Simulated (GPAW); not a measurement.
## Input and output of a self-consistent single point for Ru (P6_3/mmc, 4 atoms in the cell) (GPAW)

Computed with PBE, GPAW PAW datasets PBE (gpaw-data 1.0.1) (plane waves; GPAW 25.7.0).

The input file:

```python
from ase import Atoms
from ase.units import GPa
from gpaw import GPAW

atoms = Atoms(['Ru', 'Ru', 'Ru', 'Ru'],
              cell=[[2.669426, 0.000000, 0.000000],
                    [-1.334713, 2.311791, 0.000000],
                    [0.000000, 0.000000, 8.588898]],
              scaled_positions=[[0.000000, 0.000000, 0.000000],
                                [0.000000, 0.000000, 0.500000],
                                [0.333333, 0.666667, 0.250000],
                                [0.666667, 0.333333, 0.750000]],
              pbc=True)

calc = GPAW(mode={'name': 'pw', 'ecut': 550},
            xc='PBE',
            kpts=(11, 11, 3),
            occupations={'name': 'methfessel-paxton', 'width': 0.1, 'order': 1},
            nbands=-8,
            convergence={'density': 1e-05, 'energy': 1e-05},
            symmetry={'symmorphic': False, 'tolerance': 0.0005},
            maxiter=100,
            txt='-')

atoms.calc = calc

energy = atoms.get_potential_energy()
print('Energy (eV):', round(energy, 6))
forces = atoms.get_forces()
print('Forces (eV/Ang):')
print(forces.round(5))
stress = atoms.get_stress()
print('Stress (GPa, Voigt):', (stress / GPa).round(4))
```

Output, abridged:

```
Input parameters:
  convergence: {density: 1e-05,
                energy: 1e-05}
  kpts: [11 11  3]
  maxiter: 100
  mode: {ecut: 550,
         name: pw}
  nbands: -8
  occupations: {name: methfessel-paxton,
                order: 1,
                width: 0.1}
  symmetry: {symmorphic: False,
             tolerance: 0.0005}
  xc: PBE

species:
  Ru:
    name: Ruthenium
    Z: 44.0
    valence: 16
    core: 28
    charge: 0.0
    file: Ru.PBE.gz

    # Using partial waves for Ru as LCAO basis

Reference energy: -492980.499932  # eV

Spin-paired calculation

Convergence criteria:
 Maximum [total energy] change in last 3 cyles: 1e-05 eV / valence electron
 Maximum integral of absolute [dens]ity change: 1e-05 electrons / valence electron
 Maximum integral of absolute [eigenst]ate change: 4e-08 eV^2 / valence electron
 Maximum number of scf [iter]ations: 100

Symmetries present (total): 24
Symmetries with fractional translations: 12
363 k-points: 11 x 11 x 3 Monkhorst-Pack grid
32 k-points in the irreducible part of the Brillouin zone
       k-points in crystal coordinates                weights
   0:     0.00000000    0.00000000    0.00000000          1/363
   1:     0.00000000    0.00000000    0.33333333          2/363
   2:     0.09090909    0.00000000    0.00000000          6/363
   [... 7 lines left out ...]
          ...
  31:     0.45454545    0.45454545    0.33333333         12/363

Wave functions: Plane wave expansion
  Cutoff energy: 550.000 eV
  Number of coefficients (min, max): 1519, 1571
  Pulay-stress correction: 0.000000 eV/Ang^3 (de/decut=0.000000)

Occupation numbers: Methfessel-Paxton:
  width: 0.1000  # eV
  order: 1

Eigensolver

Densities:
  Coarse grid: 15*15*48 grid
  Fine grid: 30*30*96 grid
  Total Charge: 0.000000

Density mixing:
  Method: separate
  Backend: pulay
  Linear mixing parameter: 0.05
  old densities: 5
  Damping of long wavelength oscillations: 50

Hamiltonian:
  XC and Coulomb potentials evaluated on a 30*30*96 grid
  External potential:
    NoExternalPotential

XC parameters: PBE with 2 nearest neighbor stencil

Number of atoms: 4
Number of atomic orbitals: 52
Number of bands in calculation: 40
Number of valence electrons: 64
Bands to converge: occupied

Density initialized from atomic densities
  40 bands from LCAO basis set

Atomic positions and initial magnetic moments

Positions:
   0 Ru     0.000000    0.000000    0.000000    ( 0.0000,  0.0000,  0.0000)
   1 Ru     0.000000    0.000000    4.294449    ( 0.0000,  0.0000,  0.0000)
   2 Ru    -0.000001    1.541195    2.147225    ( 0.0000,  0.0000,  0.0000)
   3 Ru     1.334714    0.770596    6.441674    ( 0.0000,  0.0000,  0.0000)

Unit cell:
           periodic     x           y           z      points  spacing
  1. axis:    yes    2.669426    0.000000    0.000000    15     0.1541
  2. axis:    yes   -1.334713    2.311791    0.000000    15     0.1541
  3. axis:    yes    0.000000    0.000000    8.588898    48     0.1789

  Lengths:   2.669426   2.669426   8.588898
  Angles:   90.000000  90.000000 119.999997

Effective grid spacing dv^(1/3) = 0.1699

     iter     time        total  log10-change:
                         energy   eigst   dens
iter:   1 --:--:--   -40.475165
iter:   2 --:--:--   -39.977711   -1.38  -1.32
iter:   3 --:--:--   -41.738723   -0.18  -1.34
iter:   4 --:--:--   -37.963050   -1.28  -1.33
iter:   5 --:--:--   -37.780288   -2.50  -1.75
iter:   6 --:--:--   -37.439408   -1.69  -1.85
iter:   7 --:--:--   -37.442216   -3.21  -3.15
iter:   8 --:--:--   -37.440382   -4.79  -2.94
iter:   9 --:--:--   -37.439750   -4.97  -3.13
iter:  10 --:--:--   -37.439485   -4.84  -3.36
iter:  11 --:--:--   -37.439496c  -6.84  -3.89
iter:  12 --:--:--   -37.439481c  -6.29  -3.93
iter:  13 --:--:--   -37.439477c  -6.93  -4.34
iter:  14 --:--:--   -37.439478c  -7.70c -4.49
iter:  15 --:--:--   -37.439478c  -8.91c -4.73
iter:  16 --:--:--   -37.439477c  -8.41c -4.89
iter:  17 --:--:--   -37.439477c  -9.42c -5.07c

Converged after 17 iterations.

Dipole moment: (-0.000000, -0.000000, -0.000000) |e|*Ang

Energy contributions relative to reference atoms: (reference = -492980.499932)

Kinetic:         +2.113760
Potential:      -14.450620
External:        +0.000000
XC:             -24.351828
Entropy (-ST):   +0.003326
Local:           -0.753007
SIC:             +0.000000
--------------------------
Free energy:    -37.438369
Extrapolated:   -37.439477

Showing only first 2 kpts
 Kpt  Band  Eigenvalues  Occupancy
  0    30     11.66151    2.00000
  0    31     13.01558    2.00000
  0    32     13.01559    2.00000
  0    33     13.77121    1.29350

  1    30     12.32016    2.00000
  1    31     13.25166    2.00000
  1    32     13.25167    2.00000
  1    33     13.62340    2.04114

Fermi level: 13.78885

No gap
No difference between direct/indirect transitions
Energy (eV): -37.439477

Forces in eV/Ang:
  0 Ru    0.00000    0.00000    0.00000
  1 Ru   -0.00000    0.00000    0.00000
  2 Ru    0.00000   -0.00000    0.00000
  3 Ru   -0.00000    0.00000   -0.00000

Stress tensor:
    -0.079065    -0.000000     0.000000
    -0.000000    -0.079065    -0.000000
     0.000000    -0.000000    -0.084926
Stress (GPa, Voigt): [-12.6676 -12.6676 -13.6066  -0.       0.      -0.    ]
```

The run converged in 17 iterations. GPAW prints stress with tension positive.

The starting cell was generated: these elements placed on a structure prototype, without a prior relaxation; it need not be a known phase or ordering of this composition. Its lattice was rescaled by a random factor within 2.5 % of one. Spin polarisation is off. With a pressure of about 13 GPa the cell is away from its equilibrium volume at this level.

Cost on one core of a shared machine: roughly 60 s.
